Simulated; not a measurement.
Step by step: reaction energy

This concerns the reaction energy. Reaction: 8 MoS2 (P6₃/mmc) + 1/2 H2 (gas) → Mo8HS16 (P3m1). The sign is products less reactants.

Mo8HS16 (P3m1), 25 atoms in the cell; this is a structure built by hand that this text hasn't matched to a measured one; metallic (partly filled levels) with PBE; spin state with PBE: run without spin. Conventional cell: a = 6.302 Å, b = 6.302 Å, c = 12.172 Å, α = 90.00°, β = 90.00°, γ = 120.00°.

MoS2 (P6₃/mmc), 6 atoms in the cell; spin state with PBE: run without spin. Conventional cell: a = b = 3.149 Å, c = 12.090 Å, α = β = 90.00°, γ = 120.00°.

Method: PAW, neutral cells at 0 K with nuclei at rest, on structures from PBE+D3(BJ). The program runs with its default PAW set. Other levels take these structures. The lattices are those relaxed with PBE+D3(BJ), so at other levels the solids can be strained, which adds to the spread. Larger cells are relaxed from a start prepared with the learned potential CHGNet, on a coarser mesh till forces fall under 0.03 eV/Å, which some starts already meet. The d electrons get no Hubbard U.

Total energies of the cells in eV, at zero smearing width. They compare only within one column; the weights balance every element.

| cell | atoms | weight | PBE+D3(BJ) | RPBE |
|---|---|---|---|---|
| Mo8HS16 (P3m1) | 25 | +2 | -54126.70659 | -54226.32844 |
| MoS2 (P6₃/mmc) | 6 | −8 | -13528.09803 | -13553.01821 |
| H2 (gas) | 2 | −1 | -31.74691 | -32.07149 |

PBE+D3(BJ): 2 × (-54126.70659) − 8 × (-13528.09803) − (-31.74691) = 3.118 eV; dividing by 2 gives 1.56 eV.

RPBE: 2 × (-54226.32844) − 8 × (-13553.01821) − (-32.07149) = 3.560 eV; dividing by 2 gives 1.78 eV.

What follows from the PBE+D3(BJ) value: Per mole of the reaction as written, 1.559 eV × 96.485 = 150.4 kJ.
